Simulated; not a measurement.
```
CELL_PARAMETERS angstrom
      5.73320     0.00000     0.00000
      0.00000     5.73320     0.00000
      0.00000     0.00000    42.42995
ATOMIC_POSITIONS crystal
  Cs 0.00000 0.00000 0.01044
  Cl 0.50000 0.50000 0.99996
  Pb 0.50000 0.50000 0.07051
  Cl 0.50000 0.00000 0.06497
  Cl 0.00000 0.50000 0.06497
  Cs 0.00000 0.00000 0.14669
  Cl 0.50000 0.50000 0.13641
  Pb 0.50000 0.50000 0.20719
  Cl 0.50000 0.00000 0.20185
  Cl 0.00000 0.50000 0.20185
  Cs 0.00000 0.00000 0.28291
  Cl 0.50000 0.50000 0.27294
  Pb 0.50000 0.50000 0.34388
  Cl 0.50000 0.00000 0.33830
  Cl 0.00000 0.50000 0.33830
  Cs 0.00000 0.00000 0.41781
  Br 0.50000 0.50000 0.41287
  Pb 0.50000 0.50000 0.49131
  Br 0.50000 0.00000 0.47871
  Br 0.00000 0.50000 0.47871
  Cs 0.00000 0.00000 0.56574
  Br 0.50000 0.50000 0.56058
  Pb 0.50000 0.50000 0.63873
  Br 0.50000 0.00000 0.62627
  Br 0.00000 0.50000 0.62627
  Cs 0.00000 0.00000 0.71332
  Br 0.50000 0.50000 0.70817
  Pb 0.50000 0.50000 0.78619
  Br 0.50000 0.00000 0.77376
  Br 0.00000 0.50000 0.77376
  Cs 0.00000 0.00000 0.86113
  Br 0.50000 0.50000 0.85572
  Pb 0.50000 0.50000 0.93351
  Br 0.50000 0.00000 0.92134
  Br 0.00000 0.50000 0.92134
```

Level of theory: PBE (plane waves to 420 eV, PAW). No spin–orbit coupling; in lead halides it lowers the conduction-band edge strongly, so the gap with it would be much smaller. Its k-point mesh 4×4×1, Fermi–Dirac width 0.01 eV.

**Question.** This cell holds two materials in layers. Name them, and give its gap.

**Answer.** A (001) superlattice of 3 unit cells of CsPbCl3 and 4 of CsPbBr3 (both in the cubic perovskite type), in-plane lattice that of CsPbCl3; the cell holds Cs7Cl9Pb7Br12 (CsPbCl3 and CsPbBr3 held in this type, which need not be the stable form; untilted, as the cell's symmetry holds it, where a distortion can lie lower). The relaxed layers are polar: Pb sits off the halide planes along the normal, most in CsPbBr3, which also stretches these layers beyond the strained bulk below.
| Item | Result |
|---|---|
| strain of bulk CsPbBr3 held on this lattice, in plane and along the normal | -4.45 %, then +1.52 % |
| PBE gap of the superlattice over the mesh and listed points off it | 2.11 eV |
